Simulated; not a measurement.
Start from InP in the zinc blende structure (space group F-43m, No. 216; a = 5.9070 Å).

The values are results of plane-wave PAW DFT at the r2SCAN level (unnamed code 500 eV), spin-orbit coupling left out, not measurements.

For the base:

The electron mass is 0.074 mₑ (at Γ). The density is 4.70 g/cm³.

The change: every In is replaced by Al; the structure is relaxed again.

Tabulated Pauling electronegativity and covalent radius: In 1.78, 1.42 Å; Al 1.61, 1.21 Å.

Problem. What happens to the electron mass and density?

Solution. The electron mass goes from 0.074 mₑ (at Γ) to 0.76 mₑ along k, 0.25 mₑ across (at X); the density shrinks by 2.36 g/cm³ (4.70 g/cm³ → 2.34 g/cm³).

The levels and masses belong to the bands next to the band gap. Effective masses come from finite differences of ±0.01 Å⁻¹. Along k means along the line from Γ to the band edge. Stability against distortions was not tested.
